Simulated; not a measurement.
Structure of molten In₄₈O₇₀ (periodic cell): The frame is taken from the liquid, at a set temperature of 2400 K (mean kinetic temperature of the stretch 2407 K), run with the CHGNet potential and a short-range wall. O atoms were pushed apart under 1.9 Å during the dynamics, to hinder bonds among them. The volume is set by the preparation, not predicted. It is a model cell: composition and starting density were chosen by hand, and all elements were melted together. Formal charges leave 4 electrons over. Levels lie close to the Fermi energy in this frame, and no moments were tried. The stretch lasted under a few ps.

```
CELL_PARAMETERS angstrom
     12.13894     0.00000     0.00000
      0.00000    12.13894     0.00000
      0.00000     0.00000    12.13894
ATOMIC_POSITIONS crystal
  In 0.86878 0.00455 0.70965
  In 0.14351 0.20023 0.67541
  In 0.59900 0.82429 0.89933
  In 0.46929 0.88466 0.36746
  In 0.37050 0.65897 0.78609
  In 0.52825 0.49887 0.98074
  In 0.65022 0.86977 0.64255
  In 0.47758 0.07440 0.66065
  In 0.40854 0.71720 0.09521
  In 0.64928 0.68563 0.25166
  In 0.08358 0.38598 0.44913
  In 0.78359 0.42689 0.89901
  In 0.62998 0.94244 0.11884
  In 0.87108 0.78789 0.38147
  In 0.31023 0.38216 0.19856
  In 0.49915 0.55959 0.52537
  In 0.91715 0.34841 0.22098
  In 0.86985 0.68070 0.09402
  In 0.07712 0.56608 0.26050
  In 0.28240 0.47664 0.94890
  In 0.07872 0.97641 0.99226
  In 0.05876 0.67633 0.56085
  In 0.34813 0.19523 0.47511
  In 0.84420 0.02035 0.20194
  In 0.42074 0.14507 0.23076
  In 0.68840 0.96816 0.41661
  In 0.09494 0.98831 0.49649
  In 0.89074 0.25744 0.69755
  In 0.47443 0.30171 0.78317
  In 0.29812 0.68120 0.39221
  In 0.66816 0.30735 0.54356
  In 0.69913 0.24614 0.12922
  In 0.42515 0.01885 0.93168
  In 0.14253 0.18303 0.23534
  In 0.24932 0.44372 0.65490
  In 0.87631 0.78515 0.84885
  In 0.64426 0.57030 0.72038
  In 0.85961 0.18363 0.42035
  In 0.91148 0.14340 0.96292
  In 0.80531 0.53011 0.47472
  In 0.12855 0.69921 0.87247
  In 0.95661 0.51742 0.74289
  In 0.19713 0.22634 0.95665
  In 0.01421 0.42062 0.99496
  In 0.24338 0.89694 0.71461
  In 0.30325 0.92992 0.15456
  In 0.04394 0.90375 0.22366
  In 0.55414 0.43518 0.24707
  O  0.83868 0.27037 0.02599
  O  0.21778 0.63685 0.70579
  O  0.20400 0.30243 0.34320
  O  0.98628 0.47593 0.15092
  O  0.66057 0.80275 0.38703
  O  0.81475 0.60760 0.78997
  O  0.74931 0.87554 0.21292
  O  0.47892 0.99347 0.22915
  O  0.92663 0.35025 0.83505
  O  0.03716 0.25093 0.55575
  O  0.93107 0.95096 0.89493
  O  0.04661 0.22997 0.04197
  O  0.43419 0.52960 0.13075
  O  0.98167 0.46845 0.34742
  O  0.39592 0.06680 0.39566
  O  0.42919 0.37234 0.93826
  O  0.80718 0.13525 0.80758
  O  0.50821 0.65758 0.92020
  O  0.48954 0.22091 0.57874
  O  0.71100 0.10568 0.32312
  O  0.95404 0.07144 0.57605
  O  0.43608 0.70128 0.44142
  O  0.08039 0.46536 0.62259
  O  0.80634 0.64152 0.24093
  O  0.12371 0.62983 0.41549
  O  0.64000 0.45737 0.84905
  O  0.47514 0.67414 0.66429
  O  0.98550 0.74311 0.98645
  O  0.58178 0.39605 0.65071
  O  0.20247 0.40620 0.08009
  O  0.00259 0.69893 0.72313
  O  0.21508 0.06616 0.91031
  O  0.35020 0.77855 0.24526
  O  0.18639 0.00055 0.29695
  O  0.76772 0.08641 0.07178
  O  0.58581 0.69892 0.10752
  O  0.25662 0.55587 0.24456
  O  0.15123 0.83059 0.08505
  O  0.23387 0.30103 0.56344
  O  0.73686 0.87844 0.77936
  O  0.74166 0.17495 0.53922
  O  0.26224 0.18392 0.13861
  O  0.90485 0.66654 0.50526
  O  0.40639 0.14517 0.81316
  O  0.84535 0.53826 0.98622
  O  0.42461 0.32211 0.33011
  O  0.79280 0.91328 0.55319
  O  0.56289 0.98374 0.98060
  O  0.16328 0.82551 0.55130
  O  0.53898 0.94044 0.78686
  O  0.49446 0.27151 0.15037
  O  0.17839 0.30020 0.81094
  O  0.61164 0.57247 0.35290
  O  0.74171 0.78362 0.00385
  O  0.98363 0.74471 0.23470
  O  0.65416 0.64117 0.57590
  O  0.31753 0.63535 0.97295
  O  0.36737 0.45745 0.77448
  O  0.97633 0.19644 0.30833
  O  0.65149 0.39754 0.08516
  O  0.78349 0.41943 0.62873
  O  0.09760 0.53705 0.88645
  O  0.40278 0.84892 0.00779
  O  0.28776 0.04772 0.59164
  O  0.94417 0.96776 0.37817
  O  0.16402 0.86360 0.85264
  O  0.73935 0.32938 0.29037
  O  0.55425 0.95945 0.53077
  O  0.33626 0.53527 0.52146
  O  0.01256 0.04015 0.14192
```

Method: PBE, scalar-relativistic without spin-orbit coupling (plane waves to 420 eV, PAW). Sampling: the zone centre alone; Fermi-Dirac width 0.1 eV; no spin polarisation. One k-point is coarse where levels lie close to the Fermi energy, as here: forces can move by some tenths of an eV/Å on a denser mesh.

Problem. What static pressure (without the ions' kinetic part) does the frame have on this sampling and cutoff?

Solution. 2.44 GPa

Problem. Which atoms bear the largest forces, and how large is the r.m.s. force component?

Solution. In30 (7.99 eV/Å along [-0.86, -0.43, -0.27]), O70 (6.66 eV/Å along [0.82, 0.56, 0.12]), In33 (5.79 eV/Å along [-0.90, 0.11, -0.42]), O101 (5.54 eV/Å along [-0.24, -0.86, 0.45]), In34 (5.06 eV/Å along [-0.76, -0.34, 0.55]), O96 (5.04 eV/Å along [0.96, 0.01, 0.28]), In9 (5.03 eV/Å along [0.22, -0.96, 0.20]), In31 (4.84 eV/Å along [-0.68, 0.73, 0.03]). The r.m.s. component is 1.56 eV/Å.
